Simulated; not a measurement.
For TiC (hypothetical NiAs-type model structure, Ti on the Ni sites, within 0.1 Å of P6₃/mmc, No. 194; not the stable rocksalt phase; run in an orthorhombic cell of 8 atoms), PBEsol (plane waves, PAW) gives:

equilibrium volume per atom: 10.49 Å³/atom
enthalpy of formation: -0.451 eV/atom

Problem. What does PBE-D3(BJ) (plane waves, PAW) give for the same quantities?

Solution. 
- equilibrium volume per atom: 10.48 Å³/atom (is nearly the same)
- formation enthalpy: -0.439 eV/atom (moves by +0.012 eV/atom)

Changes are worked out from the printed values.

Unless a cell is named, each level is at its own relaxed cell (PBEsol 10.49, PBE-D3(BJ) 10.48 Å³/atom).

The program's density-functional and Hartree–Fock values are scalar-relativistic unless marked +SOC, with PAW data made under PBE.

A model structure was made by putting elements into a prototype or built by hand; it is no filed structure, need not be a known phase, and can be a saddle point held by its symmetry.
